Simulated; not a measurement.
Consider PbTe in the rock salt structure (space group Fm-3m, No. 225).

```yaml
crystal:
  lattice:
    - [0.00000, 3.18980, 3.18980]
    - [3.18980, 0.00000, 3.18980]
    - [3.18980, 3.18980, 0.00000]
  atoms:
    - { symbol: Te, position: [0.50000, 0.50000, 0.50000] }
    - { symbol: Pb, position: [0.00000, 0.00000, 0.00000] }
```

Cartesian axes are those of the cell as printed.

The values are results of LDA (PAW, without spin-orbit coupling), not measurements.

Base values:

* **Band gap**: 0.57 eV
* **Shortest interatomic distance**: 319.0 pm

It is then changed as follows: biaxial strain −2.08 %, plane normal [111], relaxed out of plane (Cartesian); in-plane vectors clamped, the third vector and the atoms free.

Q: Estimate the effect on the band gap.

A: The band gap drops by 0.40 eV to 0.17 eV.

Q: Predict the new energy relative to the base.

A: The energy increases by 6.0 meV/atom.

Q: Estimate the effect on the out-of-plane strain.

A: The out-of-plane strain amounts to +2.29 %.

Q: How does this affect the shortest interatomic distance?

A: The shortest interatomic distance shrinks by 1.9 pm, from 319.0 pm to 317.1 pm.

Spin-orbit coupling, missing from the scalar runs, can matter with Pb and Te. No phonon test of stability was made. The zero or small gap of PbTe under biaxial strain −2.08 %, plane normal [111], relaxed out of plane can change with the level of theory.
